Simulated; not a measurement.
The starting structures come from a database of crystals and need not be the phases stable at ambient conditions.

By PBEsol, the system below comes out a metal.

Without scattering a metal conducts by its projected Fermi surface.

Data:

```
Be12Ti
1.0
    4.16368     0.00000     0.00000
   -2.08184     5.17921     0.00000
    2.08184     0.00000     5.17921
Ti Be
1 12
Direct
  0.00000   0.00000   0.00000
  0.00000   0.00000   0.50000
  0.50000   0.50000   0.00000
  0.50000   0.00000   0.50000
  0.00000   0.50000   0.00000
  0.00000   0.35078   0.35078
  0.00000   0.64922   0.64922
  0.35078   0.35078   0.64922
  0.64922   0.64922   0.35078
  0.50000   0.78293   0.78293
  0.50000   0.21707   0.21707
  0.28293   0.78293   0.21707
  0.71707   0.21707   0.78293
```

Space group of this cell: I4/mmm. The cell is taken as given; by PBEsol its mean pressure is -2.0 GPa.

The current flows along the normal of the first two printed cell vectors, the (110) plane of the conventional cell. No spin-orbit coupling; the value is a mean over 0.1 eV about the Fermi level.

Q: Compute, with PBEsol, the ballistic conductance per area.

A: 0.50 × 10¹⁵ S/m² for both spins.
